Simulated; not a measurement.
Seebeck coefficient (μV/K, mean over directions) of p-type GaP (F-43m) against carrier density, the program with PBEsol, rigid bands. Computed gap 1.45 eV; densities at which minority carriers matter at this gap, or further valleys turn the trend, are left out. Conductivity mass 0.41 mₑ (harmonic mean over directions), N_v = 4.2e19 cm⁻³ at 300 K.

```tsv
hole density	300 K	500 K
1e16 cm⁻³	932	998
1e17 cm⁻³	733	799
1e18 cm⁻³	535	601
3e18 cm⁻³	…	506
1e19 cm⁻³	338	403
3e19 cm⁻³	247	310
1e20 cm⁻³	…	212
3e20 cm⁻³	…	133
1e21 cm⁻³	41	68
```

Fill in the missing entries.


- 3e18 cm⁻³, 300 K: 441
- 1e20 cm⁻³, 300 K: 155
- 3e20 cm⁻³, 300 K: 88

Rigid bands with a gap fixed in temperature, one relaxation time for all states, no polarons or phonon drag, and whether or not such doping can be reached. Spin-orbit coupling is left out; where it splits the top of the valence band, N_v and the p-type Seebeck coefficient come out somewhat high without it.
